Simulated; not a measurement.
Consider a (110) superlattice of 5 layers of Ge and 1 of CuI (both in the zinc blende type), in-plane lattice that of Ge; the cell holds Ge10Cu1I1; the substrate's cell, relaxed on its own mesh, departs from cubic by 0.3 %.

Computed with PBE (plane waves to 420 eV, PAW). Scalar-relativistic, without spin–orbit coupling; PBE gaps are too small against experiment; with elements this heavy it can move edges by tenths of an eV. Its k-point mesh 8×6×3, Fermi–Dirac width 0.01 eV.

### Question
Predict its period and gap.

### Answer
- period: 12.67 Å
- in-plane lattice vector: 4.078 Å
- strain of bulk CuI held on this lattice, in plane and along the normal: -5.15 and -5.42 %, then +5.01 %
- PBE gap of the superlattice over the mesh and listed points off it: closed, bands overlapping by 0.7 eV
